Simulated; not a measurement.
InCl (Cmcm, No. 63, 4 atoms in the cell; start mp-571555), treated with PBEsol (PAW).

Numerical settings: plane-wave cutoff 500 eV, 10×10×10 k mesh, Fermi–Dirac smearing 0.05 eV, scalar-relativistic PAW data made under PBE.

Cell (relaxed at this level):

```
CELL_PARAMETERS angstrom
      2.12597    -5.94284     0.00000
      2.12597     5.94284     0.00000
      0.00000     0.00000     4.36490
ATOMIC_POSITIONS crystal
  In 0.39226 0.60774 0.75000
  In 0.60774 0.39226 0.25000
  Cl 0.84544 0.15456 0.25000
  Cl 0.15456 0.84544 0.75000
```

What does this level give for the band gap?


band gap: 0.84 eV (on the SCF k mesh)

Note: the relaxation could not lower the start's symmetry, so the cell can be a saddle point above a distorted one.

Spin–orbit coupling is not included.

Static lattice: no zero-point or thermal effects.

Cost on a shared machine: about 4 core-minutes (a rough figure).

A start named mp-… is a Materials Project structure, which need not be a measured phase.

The program is a quantum-chemistry and plane-wave code.
